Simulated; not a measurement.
Al (fcc), Σ11 (113) [1-10] symmetric tilt. One Mg atom replaces one Al atom in a bicrystal of 28 atoms (one solute to 27 Å² of one boundary, a high coverage); atoms relaxed, cell held. Energies count from the site farthest from both boundaries, which lies only 3.8 Å away; negative means that the solute is drawn to the site. The cell is neutral. k-points: Γ-centred 4×11×2 mesh; occupations: Fermi-Dirac, 0.10 eV; spin polarisation not allowed. Spin-orbit coupling is left out.

Sites tried, by distance from the nearest boundary plane (Å): 0.00, 0.00, 1.35, 1.35.

Q: Does Mg segregate by PBE, and with what energy at each site?

A: 0.00 Å: -0.13 eV; 0.00 Å: -0.13 eV; 1.35 Å: 0.03 eV; 1.35 Å: 0.03 eV. The most favoured site tried binds it by 0.13 eV.
